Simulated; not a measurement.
One structure in several materials: (110) film, 10 layers, bare

All values below come from PBE (plane waves to 420 eV, PAW).

Model cells with vacuum, each cut from its own PBE crystal and relaxed in the symmetry of the start; in-plane lattice held, smallest surface cell. Spin was allowed only where a name says so.

Spin-orbit coupling is left out.

```tsv
material	gap (eV)
LiCl (rock salt)	[?]
NaF (rock salt)	4.88
CaO (rock salt)	2.24
LiF (rock salt)	6.13
SrO (rock salt)	1.83
LiH (rock salt)	[?]
MgO (rock salt)	2.13
```

Fill in the missing entries.


- LiCl (rock salt), gap (eV): 5.20
- LiH (rock salt), gap (eV): 2.99
